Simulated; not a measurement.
Consider CeO₂ in the fluorite structure (space group Fm-3m, No. 225; a = 5.438 Å). Axes: x, y, z lie along the cube axes.

Method: r2SCAN, PAW, cutoff 500 eV, no spin-orbit coupling, earlier PAW set.

Before the change:

| Item | Result |
|---|---|
| Band gap | 2.16 eV |
| Smallest direct gap | 2.26 eV |

Modification: a free-standing slab of 6 layers (18 atoms, 3 a layer) is cut normal to [111], with 15 Å of vacuum and the in-plane cell held at bulk.

Q: What happens to the band gap, gap character and smallest direct gap?

A: The band gap drops by 0.04 eV, from 2.16 eV to 2.12 eV; the gap character amounts to indirect, k = (0, 0.300, 0) in the run's primitive reciprocal basis → M; the smallest direct gap decreases by 0.084 eV, from 2.26 eV to 2.17 eV.

No phonon test of stability was made. The final runs are not spin-polarised, as suits stoichiometric CeO₂, a closed-shell insulator with an empty Ce 4f shell. k-point labels follow each cell's own Brillouin zone.
